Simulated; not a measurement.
Consider the following.

```yaml
crystal:
  lattice:
    - [2.16975, -6.07917, 0.00000]
    - [2.16975, 6.07917, 0.00000]
    - [0.00000, 0.00000, 4.86637]
  atoms:
    - { symbol: Tl, position: [0.39055, 0.60945, 0.75000] }
    - { symbol: Tl, position: [0.60945, 0.39055, 0.25000] }
    - { symbol: Br, position: [0.86371, 0.13629, 0.25000] }
    - { symbol: Br, position: [0.13629, 0.86371, 0.75000] }
```

The numbers are results of PBEsol with spin-orbit coupling, rigid bands (plane waves, PAW), not measurements. Condition of this run: spin-orbit coupling switched on. Cell: cell and atoms relaxed with PBEsol.

Task: Predict the electron conductivity mass (n e² τ/σ) at 300 K, by direction if it differs.

Result: 0.31 (x), 0.30 (y), 0.25 (z) mₑ.

Task: Predict the hole conductivity mass (n e² τ/σ) at 300 K, by direction if it differs.

Result: 0.49 (x), 0.76 (y), 0.28 (z) mₑ.

Task: And the band gap?

Result: 1.63 eV at this level; semilocal functionals usually fall short of the measured gap.

Rigid bands, one relaxation time for all states, no polarons.

TlBr (Cmcm) is not the form stable at room temperature and pressure; it is a metastable, high-pressure, high- or low-temperature or hypothetical form.
